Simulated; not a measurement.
## Cs2AgBiBr6: stress against strain

Cs2AgBiBr6 (Fm-3m, 37.815 Å³/atom and stress up to 0.01 GPa in the relaxed cell) under an equal strain ε in the (001) plane with the normal axis free, as in a coherent film. PBE in a plane-wave DFT program (PAW, default set), 420 eV, 5×5×5 Γ-centred mesh, Fermi-Dirac smearing 0.05 eV; ions are relaxed, or left where forces stay under 0.02 eV/Å, within the symmetry of each cell. Against the start cell, which lies near the measured one, the relaxed cell differs by 6.7 % in volume; the values below rest on it. Stress is positive for a compressed cell.

Here s stands for strain and y for stress xx.

```csv
strain (%),stress xx (GPa)
-3.00,?
-1.50,0.56
-0.75,0.25
0.00,-0.01
0.75,-0.22
1.50,-0.40
```

The 5 complete rows are fitted with a straight line, y against s. Means: s 0, y 0.036. About the means, the sum of products is -1.7925 and the sum of squares of s is 5.6250; the slope is their ratio. Least squares gives y = 0.036 - 0.3187·s. Residuals (row less fit): 0.046, -0.025, -0.046, -0.017, 0.042; standard error 0.048 (degrees of freedom: 3). The slope gives the biaxial elastic modulus of this plane = 32 ± 2 GPa (± standard error of the fit, which holds the terms cut off).

### Question
Predict the withheld y at s = -3.00 from the fit, and compare with the calculation.

### Answer
y = 0.036 - 0.3187 × (-3.00) = 0.992 GPa. The calculation gives 1.34 GPa, 0.348 GPa above the prediction (20.0 % of the range of y in the table). The row lies outside the fitted rows, so this is an extrapolation. From the scatter of the fitted rows alone, a prediction at this place has a standard error of 0.080 GPa, so the miss is 4.3 times that.

A polynomial of degree 2 through the 8 other runs of the series gives 1.29 there, so most of the miss is curvature that the fit leaves out. The primitive cell can neither tilt nor turn polar against its symmetry, as such crystals can under strain. The start is a measured cell from the literature; how it stands against other phases or cation orders wasn't checked. Spin-orbit coupling is left out, which can shift these values for the heavy elements here. Rows are the converged runs of the series near zero and its far end; series whose fitted rows scatter by over a few per cent of the range, as at a crossing or softening among them, aren't shown in this form, nor equations of state whose B0' disagrees with the runs' pressures. Most that stay on the fit to the last digits aren't either.
